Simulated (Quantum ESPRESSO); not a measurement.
# Quantum ESPRESSO run on a (001) slab of NaCl (cut from a parent of space group no. 225; 8 atoms in the cell): self-consistent single point

Method: PBE, GBRV 1.5 ultrasoft (PBE) pseudopotentials (plane waves; Quantum ESPRESSO).

Input as run:

```fortran
&CONTROL
   calculation = 'scf'
   prefix = 'run'
   outdir = './tmp'
   pseudo_dir = './'
   tprnfor = .true.
   tstress = .true.
/
&SYSTEM
   ibrav = 6
   celldm(1) = 7.306531575
   celldm(3) = 5.27155400949
   nat = 8
   ntyp = 2
   ecutwfc = 40
   ecutrho = 200
   occupations = 'smearing'
   smearing = 'fd'
   degauss = 0.0073499
/
&ELECTRONS
   conv_thr = 1.0d-10
   mixing_beta = 0.4
   mixing_mode = 'local-TF'
/
ATOMIC_SPECIES
Cl    35.4500  cl_pbe_v1.4.uspp.F.UPF
Na    22.9898  na_pbe_v1.5.uspp.F.UPF
ATOMIC_POSITIONS {crystal}
Cl   -0.500000000    0.500000000    0.431460000
Cl    0.000000000    0.000000000    0.294375000
Cl   -0.500000000    0.500000000    0.705625000
Cl    0.000000000    0.000000000    0.568545000
Na    0.000000000    0.000000000    0.431460000
Na   -0.500000000    0.500000000    0.294375000
Na    0.000000000    0.000000000    0.705625000
Na   -0.500000000    0.500000000    0.568545000
K_POINTS {automatic}
6 6 1  0 0 0
```

Output (repeated stretches shortened):

```
     G-vector sticks info
     --------------------
     sticks:   dense  smooth     PW     G-vecs:    dense   smooth      PW
     Sum         853     673    197                98385    70227   11473

     bravais-lattice index     =            6
     lattice parameter (alat)  =       7.3065  a.u.
     unit-cell volume          =    2056.2336 (a.u.)^3
     number of atoms/cell      =            8
     number of atomic types    =            2
     number of electrons       =        64.00
     number of Kohn-Sham states=           38
     kinetic-energy cutoff     =      40.0000  Ry
     charge density cutoff     =     200.0000  Ry
     scf convergence threshold =      1.0E-10
     mixing beta               =       0.4000
     number of iterations used =            8  local-TF  mixing
     Exchange-correlation=  SLA  PW   PBX  PBC
                           (   1   4   3   4   0   0   0)

     crystal axes: (cart. coord. in units of alat)
               a(1) = (   1.000000   0.000000   0.000000 )
               a(2) = (   0.000000   1.000000   0.000000 )
               a(3) = (   0.000000   0.000000   5.271554 )

     reciprocal axes: (cart. coord. in units 2 pi/alat)
               b(1) = (  1.000000  0.000000  0.000000 )
               b(2) = (  0.000000  1.000000  0.000000 )
               b(3) = (  0.000000  0.000000  0.189697 )

     ./cl_pbe_v1.4.uspp.F.UPF
     Pseudo is Ultrasoft + core correction, Zval =  7.0
     Using radial grid of  909 points,  6 beta functions with:
     Q(r) pseudized with  8 coefficients,  rinner =    1.300   1.300   1.300
                                                       1.300   1.300

     ./na_pbe_v1.5.uspp.F.UPF
     Pseudo is Ultrasoft, Zval =  9.0
     Using radial grid of  819 points,  5 beta functions with:
     Q(r) pseudized with  8 coefficients,  rinner =    1.250   1.250   1.250
                                                       1.250   1.250

     atomic species   valence    mass     pseudopotential
     Cl                7.00    35.45000     Cl( 1.00)
     Na                9.00    22.98980     Na( 1.00)

     16 Sym. Ops., with inversion, found ( 8 have fractional translation)

   Cartesian axes

     site n.     atom                  positions (alat units)
         1        Cl     tau(   1) = (  -0.5000000   0.5000000   2.2744647  )
         2        Cl     tau(   2) = (   0.0000000   0.0000000   1.5518137  )
         3        Cl     tau(   3) = (  -0.5000000   0.5000000   3.7197403  )
         4        Cl     tau(   4) = (   0.0000000   0.0000000   2.9971157  )
         5        Na     tau(   5) = (   0.0000000   0.0000000   2.2744647  )
         6        Na     tau(   6) = (  -0.5000000   0.5000000   1.5518137  )
         7        Na     tau(   7) = (   0.0000000   0.0000000   3.7197403  )
         8        Na     tau(   8) = (  -0.5000000   0.5000000   2.9971157  )

     number of k points=    10  Fermi-Dirac smearing, width (Ry)=  0.0073
                       cart. coord. in units 2pi/alat
        k(    1) = (   0.0000000   0.0000000   0.0000000), wk =   0.0555556
        k(    2) = (   0.0000000   0.1666667   0.0000000), wk =   0.2222222
        k(    3) = (   0.0000000   0.3333333   0.0000000), wk =   0.2222222
   [... 7 lines left out ...]

     Dense  grid:    98385 G-vectors     FFT dimensions: (  36,  36, 180)

     Smooth grid:    70227 G-vectors     FFT dimensions: (  30,  30, 160)

     Initial potential from superposition of free atoms

     starting charge      63.9748, renormalised to      64.0000

     negative rho (up, down):  6.192E-02 0.000E+00

     Self-consistent Calculation

     iteration #  1     ecut=    40.00 Ry     beta= 0.40
     Davidson diagonalization with overlap
     ethr =  1.00E-02,  avg # of iterations =  5.5

     Threshold (ethr) on eigenvalues was too large:
     Diagonalizing with lowered threshold

     Davidson diagonalization with overlap
     ethr =  4.13E-04,  avg # of iterations =  2.4

     negative rho (up, down):  6.491E-02 0.000E+00

     total energy              =    -515.62523922 Ry
     estimated scf accuracy    <       0.25620458 Ry

     iteration #  2     ecut=    40.00 Ry     beta= 0.40
     Davidson diagonalization with overlap
     ethr =  4.00E-04,  avg # of iterations =  1.1

     negative rho (up, down):  6.756E-02 0.000E+00

     total energy              =    -515.57317123 Ry
     estimated scf accuracy    <       0.14237938 Ry

     iteration #  3     ecut=    40.00 Ry     beta= 0.40
     Davidson diagonalization with overlap
     ethr =  2.22E-04,  avg # of iterations =  6.1

     negative rho (up, down):  5.793E-02 0.000E+00

     total energy              =    -515.58848678 Ry
     estimated scf accuracy    <       0.02350636 Ry

   [... 19 blocks of this kind left out ...]

     iteration # 23     ecut=    40.00 Ry     beta= 0.40
     Davidson diagonalization with overlap
     ethr =  2.18E-13,  avg # of iterations =  1.0

     negative rho (up, down):  6.020E-02 0.000E+00

     total energy              =    -515.58566121 Ry
     estimated scf accuracy    <          1.3E-10 Ry

     iteration # 24     ecut=    40.00 Ry     beta= 0.40
     Davidson diagonalization with overlap
     ethr =  1.98E-13,  avg # of iterations =  2.0

     negative rho (up, down):  6.019E-02 0.000E+00

     End of self-consistent calculation

          k = 0.0000 0.0000 0.0000 (  8837 PWs)   bands (ev):

   -51.1002 -51.0987 -50.7299 -50.7270 -23.0503 -23.0489 -23.0071 -23.0071
   -23.0057 -23.0057 -22.6677 -22.6549 -22.6549 -22.6540 -22.6491 -22.6491
   -14.7325 -14.5899 -14.4432 -14.3617  -3.6739  -3.2393  -2.6673  -2.5340
    -2.5340  -2.3786  -2.3786  -2.1816  -2.1816  -2.1676  -2.0222  -2.0222
     3.0387   3.3063   4.1947   5.0943   5.3029   5.8349

          k = 0.0000 0.1667 0.0000 (  8845 PWs)   bands (ev):

   -51.1001 -51.0986 -50.7298 -50.7269 -23.0499 -23.0485 -23.0131 -23.0117
   -23.0064 -23.0050 -22.6679 -22.6629 -22.6543 -22.6539 -22.6522 -22.6487
   -14.6682 -14.5384 -14.4083 -14.3419  -3.6104  -3.3347  -2.9645  -2.8494
    -2.5619  -2.5303  -2.4926  -2.3548  -2.2471  -2.1831  -2.1002  -2.0471
     3.4751   3.6489   4.5692   5.3566   5.6071   6.1599

   [... 8 blocks of this kind left out ...]

     the Fermi energy is     0.4539 ev

!    total energy              =    -515.58566121 Ry
     estimated scf accuracy    <          8.5E-11 Ry
     smearing contrib. (-TS)   =      -0.00000000 Ry
     internal energy E=F+TS    =    -515.58566121 Ry

     The total energy is F=E-TS. E is the sum of the following terms:
     one-electron contribution =   -1657.01365739 Ry
     hartree contribution      =     839.96109903 Ry
     xc contribution           =     -95.67456716 Ry
     ewald contribution        =     397.14146432 Ry

     convergence has been achieved in  24 iterations

     negative rho (up, down):  6.019E-02 0.000E+00

     Forces acting on atoms (cartesian axes, Ry/au):

     atom    1 type  1   force =     0.00000000    0.00000000   -0.00026984
     atom    2 type  1   force =     0.00000000    0.00000000   -0.01057398
     atom    3 type  1   force =     0.00000000    0.00000000    0.01057398
     atom    4 type  1   force =     0.00000000    0.00000000    0.00026984
     atom    5 type  2   force =     0.00000000    0.00000000   -0.00034907
     atom    6 type  2   force =     0.00000000    0.00000000    0.00273500
     atom    7 type  2   force =     0.00000000    0.00000000   -0.00273500
     atom    8 type  2   force =     0.00000000    0.00000000    0.00034907

     Total force =     0.015459     Total SCF correction =     0.000031

     negative rho (up, down):  6.019E-02 0.000E+00
          total   stress  (Ry/bohr**3)                   (kbar)     P=       12.99
   0.00010137   0.00000000   0.00000000           14.91        0.00        0.00
   0.00000000   0.00010137   0.00000000            0.00       14.91        0.00
   0.00000000   0.00000000   0.00006213            0.00        0.00        9.14

   JOB DONE.
```

The run converged in 24 iterations.

The starting cell comes from a database of computed structures (which also holds hypothetical and non-ambient phases and stackings), without a prior relaxation at this level. The slab is cut from that crystal, and its faces are unrelaxed. Its lattice was rescaled in the plane by a random factor within 2.5 % of one. Spin polarisation is off, though cut faces can carry moments; a gap of a slab can lie between surface states.

Cost on one core of a shared machine: roughly 3 min.
